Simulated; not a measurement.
These are PBE (plane waves to 420 eV, PAW) values and carry that method's errors.

Planar average of the electrostatic potential across the slab, in eV from the Fermi level, for the (22-41) surface of WC-type MoN in its 1x1 cell (cut with top plane Mo, bottom plane N), outermost plane spacing 0.35 Å in the ideal cut:

| z (Å) | V (eV) |
|---|---|
| 3.94 | 4.33 |
| 4.22 | 4.33 |
| 4.50 | 4.33 |
| 4.78 | 4.33 |
| 5.06 | 4.33 |
| 5.34 | 4.33 |
| 5.63 | 4.32 |
| 5.91 | 4.31 |
| 6.19 | 4.29 |
| 6.47 | 4.24 |
| 6.75 | 4.14 |
| 7.03 | 3.92 |
| 7.31 | 3.43 |
| 7.59 | 2.26 |
| 7.88 | -0.70 |
| 8.16 | -4.85 |
| 8.44 | -9.13 |
| 8.72 | -12.33 |
| 9.00 | -14.03 |
| 9.28 | -14.89 |
| 9.56 | -14.86 |
| 9.84 | -14.98 |
| 10.13 | -14.16 |
| 10.41 | -13.33 |
| 10.69 | -13.12 |
| 10.97 | -13.38 |
| 11.25 | -13.85 |
| 11.53 | -14.02 |
| 11.81 | -14.35 |
| 12.09 | -14.39 |
| 12.38 | -14.25 |
| 12.66 | -14.23 |
| 12.94 | -13.85 |
| 13.22 | -13.65 |
| 13.50 | -13.45 |
| 13.78 | -13.50 |
| 14.06 | -13.85 |
| 14.34 | -13.97 |
| 14.63 | -14.23 |
| 14.91 | -14.17 |
| 15.19 | -14.16 |
| 15.47 | -14.18 |
| 15.75 | -13.76 |
| 16.03 | -13.44 |
| 16.31 | -13.17 |
| 16.59 | -13.41 |
| 16.88 | -14.07 |
| 17.16 | -14.76 |
| 17.44 | -15.62 |
| 17.72 | -15.44 |
| 18.00 | -15.10 |
| 18.28 | -13.84 |
| 18.56 | -10.92 |
| 18.84 | -6.95 |
| 19.13 | -2.84 |
| 19.41 | 0.19 |
| 19.69 | 2.03 |
| 19.97 | 2.85 |
| 20.25 | 3.25 |
| 20.53 | 3.45 |
| 20.81 | 3.56 |
| 21.09 | 3.62 |
| 21.38 | 3.65 |
| 21.66 | 3.66 |
| 21.94 | 3.67 |
| 22.22 | 3.68 |
| 22.50 | 3.68 |
| 22.78 | 3.68 |
| 23.06 | 3.68 |

Slab: 32 atoms, Mo16N16, 10.8 Å thick at the start; k 8x7x1, smearing 0.1 eV, dipole-corrected; all atoms relaxed; no symmetry held; no spin, no spin-orbit, no U.

The surface cell has an area of 29.24 Å². What dipole along the normal does the step between the two vacuum levels imply?

the top vacuum level lies 0.65 eV below the bottom one; p = −ε₀ A ΔV (ε₀ = 0.005526 e/(V·Å)) gives 0.10 e·Å a cell.
